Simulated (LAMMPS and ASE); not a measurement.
Interatomic potentials scored against PBE, large cores on Se, Te, I, Au, Hg on 5 thermal frames of Au (fcc), 32 atoms, from DFT MD at 1230 K and 0 GPa (started from the crystal; by its diffusion the run was liquid).

Reference: DFT, PBE, plane waves, the unnamed code's default PAW set, large cores on Se, Te, I, Au, Hg, run with the unnamed code on a 2x2x2 k-point mesh shifted by half a step; rms force 0.73 eV/Å, static pressure 1.4 GPa, which carries the basis error of a finite cutoff. Potentials ran in LAMMPS and ASE. The MPtrj networks were trained on PBE and PBE+U, and their training set holds relaxations of crystals, many of these compositions among them. Potentials trained on another functional, or fitted to measurement, also carry the gap between that and the reference.

- fitted Lennard-Jones: Lennard-Jones 12-6 pair potential, with sigma and epsilon fitted to these very forces
- CHGNet r2SCAN: CHGNet transfer-learned on r2SCAN data
- SevenNet-0: SevenNet-0, trained on MPtrj
- CHGNet 0.3.0: CHGNet 0.3.0, trained on MPtrj (PBE and PBE+U)
- MEAM library.meam-Au: classical MD, LAMMPS pair style meam, file library.meam (library.meam-Au)
- SevenNet-l3i5: SevenNet-l3i5, trained on MPtrj
- EMT: effective-medium theory as shipped with ASE
- EAM-type universal-3 set of Foiles, Baskes and Daw: classical MD, LAMMPS pair style eam, the elements' _u3.eam files (universal-3 set of Foiles, Baskes and Daw)

```
potential                                           force RMSE (eV/Å)  RMSE over rms force  force correlation  relative energy RMSE (meV/atom)  static pressure miss (GPa)
--------------------------------------------------  -----------------  -------------------  -----------------  -------------------------------  --------------------------
SevenNet-l3i5                                                   0.086                 0.12               0.99                              6.9                        +0.9
SevenNet-0                                                       0.10                 0.14               0.99                              3.4                        +0.2
fitted Lennard-Jones                                             0.17                 0.23               0.97                               14                        +3.5
CHGNet 0.3.0                                                     0.25                 0.34               0.98                              8.4                        +0.7
EMT                                                              0.39                 0.52               0.93                              5.1                        -7.6
EAM-type universal-3 set of Foiles, Baskes and Daw               0.45                 0.61               0.94                              5.3                       -10.5
CHGNet r2SCAN                                                    0.46                 0.62               0.92                              5.2                        -4.4
MEAM library.meam-Au                                             0.73                 1.00               0.58                               22                       -11.7
```

Caution: the potential MEAM library.meam-Au is a first-neighbour MEAM set with a 4 Å cutoff, used here without a parameter file and away from the static properties it was fitted to.
